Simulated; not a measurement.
## fcc Pt (0 0 1) on ceria (0 0 1) (film strained to the substrate, started from cuts of the bulks and a machine-learned relaxation; slabs Ce6O10 and Pt12, which can lie off the formulas)

A periodic stack without vacuum, fcc Pt (0 0 1) on ceria (0 0 1) (film strained to the substrate, started from cuts of the bulks and a machine-learned relaxation; slabs Ce6O10 and Pt12, which can lie off the formulas): substrate slab Ce6O10, film Pt12, surface cells [[1, 0], [1, 1]] and [[0, -1], [2, 1]], film strained by -2.7 and -2.7 %, outermost planes Ce/Ce and Pt/Pt as cut, which need not be the usual terminations and can put a slab off its formula.

The start was prepared with a machine-learned potential, and the result is one local minimum, with the in-plane cell held and forces under 0.04 eV/Å; the film can end far from its bulk form.

Method: PBE (plane waves to 420 eV, PAW). Scalar-relativistic, without spin–orbit coupling; the runs are not spin-polarised; PBE gaps are too small against experiment; cerium has no Hubbard term. Its k-point mesh 8×8×1, Fermi–Dirac width 0.05 eV.

- interface area: 14.9 Å²
- period: 28.55 Å
- heights between the nearest atoms of the two slabs at the two interfaces: 2.37 and 2.36 Å
- Ce–Pt contacts across the interfaces within 1.22 times the sum of covalent radii: 8, mean 3.06 Å

```
Ce3Pt6O5
1.0
    3.86398     0.00000     0.00001
    0.00000     3.86377    -0.04099
    1.93206     0.33770    28.54573
Ce O Pt
6 10 12
Direct
  0.93077   0.98500   0.13846
  0.47742   0.48792   0.04516
  0.83568   0.98155   0.32864
  0.38327   0.48285   0.23346
  0.74157   0.98427   0.51686
  0.28819   0.48196   0.42363
  0.45650   0.98666   0.08702
  0.95655   0.48636   0.08690
  0.35949   0.98197   0.28103
  0.85948   0.48184   0.28105
  0.90787   0.48380   0.18427
  0.40786   0.98368   0.18430
  0.26248   0.98258   0.47504
  0.76244   0.48290   0.47510
  0.81109   0.48146   0.37781
  0.31111   0.98134   0.37776
  0.16387   0.49611   0.67228
  0.66304   0.99605   0.67393
  0.70013   0.49561   0.59976
  0.20001   0.99651   0.59999
  0.09151   0.49695   0.81697
  0.59164   0.99688   0.81672
  0.62739   0.49667   0.74521
  0.12749   0.99678   0.74503
  0.01920   0.49482   0.96159
  0.51871   0.99443   0.96256
  0.55600   0.49584   0.88799
  0.05515   0.99586   0.88970
```
